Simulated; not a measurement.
How the cohesive energy of WTe2 (P6₃/mmc, No. 194, 6 atoms in the cell; start mp-1019322; a measured phase of this formula has another space group) moves with the method

No measured value is used here.

```tsv
level (code)	value (eV/atom)	cell (Å³/atom)
LDA	5.68	24.11
PBE	(withheld)	28.16
PBEsol	5.03	24.82
PBE-D3(BJ)	5.00	24.29
HSE06	4.16	27.19
```

**Question.** Complete the blanks.

**Answer.** 
- PBE, value (eV/atom): 4.48

Free atoms are spin-polarised, in the lowest state found; at levels without +SOC their spin–orbit coupling is left out.  Density-functional levels without +SOC have no spin–orbit coupling, which shifts binding energies of heavy elements. LDA, PBE, PBEsol, PBE-D3(BJ), HSE06: the relaxation could not lower the start's symmetry, so the cell can be a saddle point above a distorted one. PBE-D3(BJ): a distance lies near a switch of the dispersion term, which can move the cell. HSE06: the free atom's electronic state is in doubt. Each level is taken at its own relaxed cell. Cutoffs and k meshes differ between the levels. The program's density-functional and Hartree–Fock values are scalar-relativistic unless marked +SOC, with PAW data made under PBE.

A start named mp-… is a Materials Project structure, which need not be a measured phase.
